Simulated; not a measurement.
A junction of LiBr and NaCl (rock salt type) with the (001) plane, the lattice of LiBr, plain interfaces has a valence offset of -1.18 eV and a conduction offset of -0.77 eV (NaCl less LiBr; cell of 6/6 layers).

Plane-wave PAW runs of the program at 420 eV without spin–orbit coupling: superlattices relaxed at PBE give the line-up of the potential, and HSE06 the edges of the strained bulks, on coarser meshes and at the points of PBE's edges. Conduction edges are the lowest valleys, and lattices are PBE's, which mostly lie over measured ones. Materials are held in the type named, stable or not, and perovskites are cubic and untilted by symmetry.

The pair is picked from cases where an offset moves by 0.05 eV or more; larger jumps than 0.2 eV per 1 % of strain, or 0.6 eV, are left out as doubtful line-ups.

Q: How do they change on going to the (110) plane (cell of 7/7 layers)?

A: The valence offset stays within 0.05 eV, at -1.18 eV, and the conduction offset moves by -0.14 eV to -0.91 eV.
